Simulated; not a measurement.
The reference is Ba in the fcc (Cu type) structure (space group Fm-3m, No. 225; a generated cell, its experimental status unchecked; relaxed with 0.1 eV smearing).

```yaml
crystal:
  lattice:
    - [0.00000, 3.08268, 3.08268]
    - [3.08268, 0.00000, 3.08268]
    - [3.08268, 3.08268, 0.00000]
  atoms:
    - { symbol: Ba, position: [0.00000, 0.00000, 0.00000] }
```

Cartesian axes are those of the cell as printed.

Method: PBEsol, without spin-orbit coupling.

One thing is altered: uniaxial strain ε_zz = −3.29 %, all other strain components held at zero, atoms relaxed at fixed cell.

Q: Predict the stress tensor and what it implies for the stiffness.

A: Stress of the strained cell less that of the base (GPa, compression positive):
```
    0.27    0.00    0.00
    0.00    0.27    0.00
    0.00    0.00    0.33
```

Then −Δσ_ii/ε with ε = -0.0329 gives secant stiffness values (nonlinear terms included at this strain): C33 ≈ 10 GPa, C13 ≈ 8.1 GPa and C23 ≈ 8.1 GPa.

Stability against distortions was not tested. This is not the structure that Ba has at room temperature and ambient pressure.
